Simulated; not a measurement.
Si: transverse stress against strain

Si (diamond, Fd-3m, 20.462 Å³/atom at rest, cube axes along x, y and z) under a strain ε along a cube axis (axis z), the other axes held. PBE in a plane-wave DFT program (PAW, default set), 420 eV, 10×10×10 Γ-centred mesh, Fermi-Dirac smearing 0.05 eV; ions are relaxed within the symmetry of each cell. Stress is positive for a compressed cell.

Here s stands for strain and y for stress xx.

```
strain (%)  stress xx (GPa)
----------  ---------------
-3.00                     ?
-1.50                  0.90
-1.00                  0.59
-0.50                  0.29
0.00                   0.00
0.50                  -0.28
1.00                  -0.55
1.50                  -0.80
```

Taking a straight line for y over the 7 complete rows: Means: s 0, y 0.021. About the means, the sum of products is -3.9750 and the sum of squares of s is 7.0000; the slope is their ratio. Least squares gives y = 0.021 - 0.5679·s. Residuals (row less fit): 0.027, 0.001, -0.015, -0.021, -0.017, -0.003, 0.031; standard error 0.023 (degrees of freedom: 5). The slope gives the elastic constant C12 = 57 ± 0.9 GPa.

Question: Predict the withheld y at s = -3.00 from the fit, and compare with the calculation.

Answer: y = 0.021 - 0.5679 × (-3.0) = 1.725 GPa. The calculation gives 1.93 GPa, 0.205 GPa above the prediction (7.5 % of the range of y in the table). The row lies outside the fitted rows, so this is an extrapolation. From the scatter of the fitted rows alone, a prediction at this place has a standard error of 0.036 GPa, so the miss is 5.7 times that.

One order more, fitted to all 13 runs of the series, follows each within 0.01, so the miss is the next term of a smooth law. Rows are the converged runs of the series near zero and its far end; series whose fitted rows scatter by over a few per cent of the range, as at a crossing or softening among them, aren't shown in this form. Most that stay on the fit to the last digits aren't either.
